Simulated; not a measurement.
# Ti on the (000-1) surface of 4H silicon carbide (H on every top atom; a constructed slab, bottom: 1 H on 1 bottom sites), one in a cell of 33 Å², started at the site 'hollow H-H-H over Si at depth 4.2 Å'

Host crystal: 4H silicon carbide, with a band gap (PBE, scalar-relativistic without spin-orbit coupling).

Calculation: PBE (plane waves to 420 eV, PAW).

Slab: 41 atoms, 10.8 Å thick at the start with caps and adatoms under the adsorbate (thin: gaps and levels are the slab's own); k 4x4x1, smearing 0.01 eV, dipole-corrected; 20 atoms held, the rest relaxed; held to the start's symmetry, so lower structures may exist; spin-polarised, ending with about 3.8 μB a cell, a value that depends on the mesh; orders that need a larger cell were not tried, no spin-orbit, no U, no dispersion correction. The slab shows no gap over 0.04 eV on its mesh. At the end its nearest neighbours are 3 H, with C the next nearest at 2.61 Å; these are neighbours by distance, not a count of chemical bonds. In PBE it is, or lies within 0.03 eV of, the lowest of the starts that converged.

```yaml
adsorption energy against an atom of hcp Ti: 4.91 eV
work_function_of_the_top_face: 3.60 eV
change_of_the_step_from_the_bottom_to_the_top_vacuum_level_against_the_clean_slab: 1.92 eV
energy_released_by_relaxation: 0.27 eV
height of the binding atom over the mean of the host atoms within 0.3 Å of the top one: 1.463 bohr
nearest_host_atoms_of_the_binding_atom: H at 2.13 Å, H at 2.13 Å, H at 2.13 Å
largest_move_of_a_host_atom: 0.19 Å
cost: around 8 core-minutes (rough)
```

A negative adsorption energy means that the adsorbate is more stable on the surface than in its reference.
